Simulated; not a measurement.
For Hf (model structure, started from the diamond type, Fd-3m, No. 227, 2 atoms in the cell), PBE (PAW) gives:

```
Item                       Value
------------------  ------------
lattice constant a       6.547 Å
cohesive energy     3.72 eV/atom
```

What does r²SCAN (plane waves, PAW) give for the same quantities?


- lattice constant a: 6.463 Å (decreases by 1.3 %)
- cohesive energy: 3.38 eV/atom (shrinks by 0.34 eV/atom)

Changes are worked out from the printed values.

Unless a cell is named, each level is at its own relaxed cell (PBE 35.08, r²SCAN 33.74 Å³/atom).

Levels without +SOC leave out spin–orbit coupling, which shifts energies and cells of such heavy elements.

The program's density-functional and Hartree–Fock values are scalar-relativistic unless marked +SOC, with PAW data made under PBE.

A model structure was made by putting elements into a prototype or built by hand; it is no filed structure, need not be a known phase, and can be a saddle point held by its symmetry.
